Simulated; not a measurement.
InP (model structure, started from the h-BN type, P6₃/mmc, No. 194, 4 atoms in the cell): properties by level of theory

```tsv
level (code)	equilibrium lattice constant a (Å)	c axis length (Å)
PBE	4.467	5.917
PBEsol	4.429	?
PBE-D3(BJ)	4.427	?
```

Question: What belongs in the gaps?

Answer: 
- PBEsol, c axis length (Å): 5.753
- PBE-D3(BJ), c axis length (Å): 5.813

The program's density-functional and Hartree–Fock values are scalar-relativistic unless marked +SOC, with PAW data made under PBE.

The computed numbers hold no vibrational or temperature effects.

A model structure was made by putting elements into a prototype or built by hand; it is no filed structure, need not be a known phase, and can be a saddle point held by its symmetry.
